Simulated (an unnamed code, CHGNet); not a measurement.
For PbI2 (R-3m, No. 166), the machine-learned potential CHGNet 0.3.0 (trained on PBE and PBE+U data) gives:

| Property | Result |
|---|---|
| lattice parameter a | 4.648 Å |
| lattice parameter c | 23.791 Å |

**Question.** What does LDA in the unnamed code (PAW) give for the same quantities?

**Answer.** 
- lattice constant a: 4.463 Å (shrinks by 4.0 %)
- lattice parameter c: 20.626 Å (shrinks by 13 %)

Changes are worked out from the printed values.

Unless a cell is named, each level is at its own relaxed cell (CHGNet 0.3.0 49.46, LDA 39.53 Å³/atom).

Levels without +SOC leave out spin–orbit coupling, which shifts energies and cells of such heavy elements.

Caveats: LDA has no dispersion term either, though it tends to give short spacings of layers, chains or molecules (LDA). The unnamed code's density-functional and Hartree–Fock values are scalar-relativistic unless marked +SOC, with PAW data made under PBE.

The unnamed code is a program for electronic structure.
